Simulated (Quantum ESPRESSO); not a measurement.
# Quick settings and what they miss: Yb (Fm-3m, 1 atom in the cell)

Self-consistent single point.

```yaml
crystal:
  lattice:
    - [0.00000, 2.77994, 2.77994]
    - [2.77994, 0.00000, 2.77994]
    - [2.77994, 2.77994, 0.00000]
  atoms:
    - { symbol: Yb, position: [0.00000, 0.00000, 0.00000] }
```

Method of the run: PBE, SSSP 1.1.2 efficiency (PBE) pseudopotentials (plane waves; Quantum ESPRESSO 7.5).

Base settings: ecutwfc = 50 Ry; ecutrho = 400 Ry; occupations = smearing; smearing = fd; degauss = 0.0073499 Ry; potentials = {Yb: Yb.GGA-PBE-paw-v1.0.UPF}; K_POINTS = automatic 8 8 8 0 0 0; conv_thr = 1e-10 Ry.

Tight run (finer mesh or higher cutoff; not a proven limit): ecutwfc: 50 Ry → 70 Ry; ecutrho: 400 Ry → 560 Ry; conv_thr: 1e-10 Ry → 7.3e-11 Ry; K_POINTS: automatic 8 8 8 0 0 0 → automatic 11 11 11 0 0 0. It gave Fermi level (on the code's own zero) 9.15 eV; pressure -3.07 GPa.

Quick runs, as changes from the base:
- A: the base itself
- B: ecutwfc: 50 Ry → 35 Ry; ecutrho: 400 Ry → 280 Ry; conv_thr: 1e-10 Ry → 7.3e-05 Ry; K_POINTS: automatic 8 8 8 0 0 0 → automatic 4 4 4 0 0 0
- C: ecutwfc: 50 Ry → 25 Ry; ecutrho: 400 Ry → 200 Ry; K_POINTS: automatic 8 8 8 0 0 0 → automatic 2 2 2 0 0 0
- D: ecutwfc: 50 Ry → 25 Ry; ecutrho: 400 Ry → 200 Ry; degauss: 0.0073499 Ry → 0.036749 Ry; K_POINTS: automatic 8 8 8 0 0 0 → automatic 4 4 4 0 0 0
- E: ecutwfc: 50 Ry → 25 Ry; ecutrho: 400 Ry → 200 Ry

Energies are extrapolated to zero smearing width, which holds to low order in the width alone (under cold and Methfessel-Paxton smearing the free energy itself is taken).

Dashes: pressure of B, not trusted under this conv_thr with d or f elements.

The count of work is k-points × plane waves × bands × iterations; it is no time. Core times come from one kind of shared machine and are given to one figure; runs under 30 s give none.

The starting cell comes from a database of computed structures (which also holds hypothetical and non-ambient phases and stackings), without a prior relaxation at this level. Its lattice was rescaled by a random factor within 2.5 % of one. Spin polarisation is off. In the base run, with a pressure of about -3 GPa the cell is away from its equilibrium volume at this level.

```csv
run,energy less tight (meV/atom),pressure less tight (GPa),count of work / tight,core time / tight (rough)
A,1.9,-0.02,0.41,0.7
B,-0.4,–,0.038,0.2
C,152.8,-4.65,0.026,0.5
D,2.8,-1.16,0.027,0.2
E,169.1,-0.97,0.17,0.4
```

Among the runs at the tight run's level, the energy misses run from 0.4 to 169.1 meV/atom. The small energy miss of D is a chance cancellation, not convergence: E, at the same low cutoff, misses by 169.1 meV/atom, and in D the error of extrapolating from a much wider smearing offsets this. The pressure of D is still off by more than 1 GPa. The miss of B is smaller than its own loose conv_thr (7.3e-05 Ry) can resolve, so it doesn't show that B is better converged than A.

Left out of this page: 1 run of the series unsound by tests on forces, stress, charge or solver warnings.
